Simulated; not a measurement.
**Point defect Cr_Cd in zinc-blende CdTe**

These are PBE, PAW (plane waves to 420 eV) values and carry that method's errors. A supercell of 64 sites (2×2×2 repeats of a cell of 8 atoms) was used; the energies come from a 2×2×2 shifted sampling of its zone. Site at the start: the Cd site. Finite-size correction: monopole term and site-potential alignment. Dielectric constants: PBE linear response of the host. Host gap at this level: 0.58 eV. Finite-size and sampling errors can reach tenths of an eV here. The semilocal functional narrows the gap, so deep levels can fall outside it. Spin–orbit coupling is left out, which matters for these heavy elements, and no Hubbard U is applied to the open shells. Each state is the lowest found from its start.

| charge | moment (μB) | largest move off a lattice site (Å) | image correction with alignment (eV) | above the lowest spin state (eV) |
|---|---|---|---|---|
| +1† | 3.0 | 0.18 | 0.04 | 0.00 |
| +1† | 3.0 | 0.18 | 0.04 | 0.00 |

† Not settled in this cell, so no level is given: charge +1: a level filled in part.

Starting moments that weren't kept: charge +1 began with 1 μB and ended with 3.0.

No usable result was obtained for charge +2, 0, −1.
